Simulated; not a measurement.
CsSnI3: response to strain

The reference is CsSnI3 in the cubic perovskite structure (space group Pm-3m, No. 221).

```
CsSnI3
1.0
    6.03051     0.00000     0.00000
    0.00000     6.03051     0.00000
    0.00000     0.00000     6.03051
Cs Sn I
1 1 3
Cartesian
  0.00000   0.00000   0.00000
  3.01526   3.01526   3.01526
  3.01526   0.00000   3.01526
  0.00000   3.01526   3.01526
  3.01526   3.01526   0.00000
```

Cartesian axes are those of the cell as printed.

Strains are applied to the cell and any free atomic positions relax; under biaxial strain the out-of-plane vector relaxes too.

The values are results of Kohn–Sham DFT with the LDA functional, run with PAW and 420 eV plane waves, without spin-orbit coupling, not measurements.

Notes on the quantities. energy relative to the base: free energy F; pressure: mean of the normal stresses, compression positive.

| variant | energy relative to the base | pressure | shortest interatomic distance |
|---|---|---|---|
| base | 0 meV/atom | 0.0 GPa | 3.015 Å |
| biaxial strain +0.60 %, plane normal [001], relaxed out of plane | ___ | -0.2 GPa | 3.011 Å |
| biaxial strain +1.20 %, plane normal [001], relaxed out of plane | ___ | -0.4 GPa | ___ |
| biaxial strain +1.80 %, plane normal [001], relaxed out of plane | +4.7 meV/atom | -0.6 GPa | 3.004 Å |
| biaxial strain +2.40 %, plane normal [001], relaxed out of plane | +8.2 meV/atom | -0.8 GPa | 3.001 Å |

### Question
Complete the table.

### Answer

- biaxial strain +0.60 %, plane normal [001], relaxed out of plane, energy relative to the base: +0.5 meV/atom
- biaxial strain +1.20 %, plane normal [001], relaxed out of plane, energy relative to the base: +2.1 meV/atom
- biaxial strain +1.20 %, plane normal [001], relaxed out of plane, shortest interatomic distance: 3.008 Å

Whether these cells are dynamically stable was not tested. All final runs are without spin polarisation. Many cubic perovskites are stable only at high temperature; tilts and polar distortions were not tested.
